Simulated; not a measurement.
CdSe under load (space group I-4m2), the program with r2SCAN with spin-orbit coupling, rigid bands. Condition of this run: biaxial stress xx = yy = -1 GPa (compression positive) (the target of the relaxation). Band gap 0.82 eV, N_c = 7.53e17 cm⁻³ and N_v = 8.88e18 cm⁻³ at 300 K, conductivity masses along x (a = (0.00, 3.15, 2.95) Å; b = (3.15, 0.00, 2.95) Å; c = (3.15, 3.15, 0.00) Å) of 0.103 mₑ (electrons) and 0.757 mₑ (holes). Take k_BT = 0.02585 eV.

### Question
What thermal injection velocity √(2k_BT/πm) limits a ballistic channel along the direction named?

### Answer
1.68e7 cm/s for electrons and 6.18e6 cm/s for holes, a ratio of √(m_h/m_e) = 2.71, for dilute carriers.

### Question
Find the intrinsic carrier density and the intrinsic Fermi level.

### Answer
n_i = √(N_c N_v) exp(−E_g/2k_BT) = 2.59e18 × exp(−15.86) = 3.3e11 cm⁻³. The level lies (k_BT/2) ln(N_v/N_c) = 32 meV from mid-gap (positive towards the conduction band). Each 0.1 eV added to the gap lowers n_i by a factor of 6.9.

### Question
A film of it is 8 nm thick, with its normal along the direction named. Estimate the confinement energies in an infinite well.

### Answer
ħ²π²/(2m t²) = 0.376 eV·nm²/(m/mₑ × t²) gives 57.0 meV for electrons and 7.76 meV for holes, so the gap would widen to about 0.88 eV. Finite barriers and nonparabolic bands lower this, and with several valleys or bands the heaviest mass along the normal sets the lowest level, not this average.

Rigid bands with the computed gap; masses take one relaxation time for all states.
